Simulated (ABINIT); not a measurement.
A self-consistent single point of AlCo (P1, 2 atoms in the cell) with ABINIT.

Computed with PBE, PAW (JTH v2.0 PBE PAW) (plane waves; ABINIT).

The change in words: atoms moved at random. Reference geometry:
```yaml
crystal:
  lattice:
    - [2.79515, 0.00000, 0.00000]
    - [0.00000, 2.79515, 0.00000]
    - [0.00000, 0.00000, 2.79515]
  atoms:
    - { symbol: Al, position: [0.00000, 0.00000, 0.00000] }
    - { symbol: Co, position: [0.50000, 0.50000, 0.50000] }
```

Reference input (self-consistent single point, DFT, PBE, plane waves, PAW (JTH v2.0 PBE PAW)): pseudos = [Al.GGA_PBE-JTH.xml, Co.GGA_PBE-JTH.xml]; ecut = 60 Ry; pawecutdg = 120 Ry; pawxcdev = 0; ixc = 11; occopt = 7; tsmear = 0.272 eV; ngkpt = 9 9 9; nshiftk = 1; shiftk = 0 0 0; potentials = JTH v2.0 PBE PAW; nband = 15. This run's input differs from it in these lines:

```diff
@@ -13,4 +13,4 @@
 xred
-         0.0000000000    0.0000000000    0.0000000000
-         0.5000000000    0.5000000000    0.5000000000
+         0.9954490000    0.9975010000    0.9950090000
+         0.5045510000    0.5024990000    0.5049910000
 ecut 60 Ry
```

Output (repeated stretches shortened):

```
--- !BeginCycle
solver: {iscf: 17, nstep: 60, nline: 4, wfoptalg: 10, }
tolerances: {tolvrs: 1.00E-12, }
...

     iter   Etot(hartree)      deltaE(h)  residm     nres2
 ETOT  1  -147.48344458250    -1.475E+02 1.129E+01 3.393E+01
 ETOT  2  -148.64594844014    -1.163E+00 5.294E-01 1.302E+02
 ETOT  3  -148.56071957999     8.523E-02 1.969E-01 1.411E+01
 ETOT  4  -148.55817509707     2.544E-03 1.074E-01 4.218E+00
 ETOT  5  -148.55653927723     1.636E-03 2.101E-02 2.070E+00
   [... 10 lines left out ...]
 ETOT 16  -148.55539776303    -5.116E-13 8.312E-05 3.253E-11
 ETOT 17  -148.55539776303     6.537E-13 1.138E-04 2.202E-12
 ETOT 18  -148.55539776303     2.274E-13 3.441E-05 1.409E-12
 ETOT 19  -148.55539776303    -6.537E-13 7.227E-05 5.707E-13
 At SCF step   19       nres2   =  5.71E-13 < tolvrs=  1.00E-12 =>converged.

 Cartesian components of stress tensor (hartree/bohr^3)
  sigma(1 1)= -4.24541887E-04  sigma(3 2)= -3.27000530E-06
  sigma(2 2)= -4.24980617E-04  sigma(3 1)= -5.69328920E-06
  sigma(3 3)= -4.24348353E-04  sigma(2 1)= -2.99636398E-06

 ----iterations are completed or convergence reached----

 reduced coordinates (array xred) for    2 atoms
       0.995449000000      0.997501000000      0.995009000000
       0.504551000000      0.502499000000      0.504991000000
 cartesian forces (eV/Angstrom) at end:
    1      0.22957558166259     0.12606168934168     0.25142218462668
    2     -0.22957558166259    -0.12606168934168    -0.25142218462668
 frms,max,avg= 2.0961044E-01 2.5142218E-01   1.825E-03  1.182E-03  2.246E-03 e/A
   [... lines left out ...]
 Fermi (or HOMO) energy (hartree) =   0.51065   Average Vxc (hartree)=  -0.44159
 Fermi (or HOMO) energy (eV) =  13.89558   Average Vxc (eV)= -12.01616
   [... lines left out ...]
'-kT*entropy'       : -9.09704265627981E-04
total_energy        : -1.48555397943652E+02
total_energy_eV     : -4.04239795791978E+03
...

-Cartesian components of stress tensor (GPa)         [Pressure=  1.2493E+01 GPa]
- sigma(1 1)= -1.24904514E+01  sigma(3 2)= -9.62068613E-02
- sigma(2 2)= -1.25033593E+01  sigma(3 1)= -1.67502323E-01
- sigma(3 3)= -1.24847575E+01  sigma(2 1)= -8.81560570E-02

 Calculation completed.
```

The run converged in 19 iterations. Against the reference run the free energy rises by 3.7 meV/atom, the pressure goes from 12.29 to 12.49 GPa and the largest force goes from 0.000 to 0.363 eV/Å.

The starting cell comes from a database of computed structures (which also holds hypothetical and non-ambient phases and stackings), without a prior relaxation at this level. Its lattice was rescaled by a random factor within 2.5 % of one. For this run, on top of that: atoms moved at random. Spin polarisation is off. With a pressure of about 12 GPa the cell is away from its equilibrium volume at this level.

Cost on one core of a shared machine: roughly 6 min.
